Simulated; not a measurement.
Band offset of BeTe/CuBr (110) on Ge by the potential line-up, from a (110) superlattice of 7 layers of BeTe and 7 of CuBr (both in the zinc blende type), in-plane lattice that of Ge; the cell holds Be7Te7Cu7Br7; the substrate's cell, relaxed on its own mesh, departs from cubic by 0.3 %. Offsets are the edge of CuBr less that of BeTe.

All values below come from PBE (plane waves to 420 eV, PAW). No spin–orbit coupling; with elements this heavy it can move edges by tenths of an eV. The superlattice's k-point mesh is 6×4×1, Fermi–Dirac width 0.01 eV.

```tsv
quantity (eV)	BeTe	CuBr
valence edge over the bulk's mean potential (PBE)	0.853	3.594
conduction edge over the same (PBE)	2.819	4.008
```

In the superlattice the mean electrostatic potential energy in CuBr lies -2.579 eV against that in BeTe (PBE).

Question: Work out the offsets and the type of alignment.

Answer: Valence: 3.594 − (0.853) + (-2.579) = +0.162 eV. Conduction: 4.008 − (2.819) + (-2.579) = -1.390 eV. At this level the junction is type I (straddling). The real type may differ: PBE makes the gap of CuBr far too small, which puts its conduction edge too low against its valence edge, and spin–orbit coupling, strong in Te, could reverse so small a valence offset.
